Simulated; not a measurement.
Structures of equal composition on the (110) surface of germanium: C on one of 2 surface atoms, no caps; C on one of 2 atoms under the surface, no caps. The slabs share one bottom face, and each structure is named by its start. These are constructed structures in small cells; real faces may alloy, dewet or reconstruct in larger ones, and not all known structures of the face are among them. Slabs of seven atomic layers, Fermi-Dirac smearing of 0.025 eV. Bottom of the slabs: built like the top, H on every dangling bond, free. Relaxed from the named starts with such symmetry as they have, on meshes of like density; energies extrapolated to zero smearing; no spin-orbit coupling, no U. Spin-polarised runs, if any, are marked in brackets, and their order is one that fits the cell; the others ran without spin. Where a second, spin-polarised start was run, the lower counts.

Calculation: PBE (plane waves to 420 eV, PAW).

Question: Put the candidates in order of energy per 1x1 cell, lowest first, for PBE.

Answer: C on one of 2 atoms under the surface, no caps (0.000 eV (1 C–Ge, 1 Ge–Ge bonds formed; like top atoms buckled by 0.9 Å), a narrow gap of 0.21 eV by band count), C on one of 2 surface atoms, no caps (0.167 eV (1 C–Ge bonds formed), no gap over 0.04 eV on the mesh)
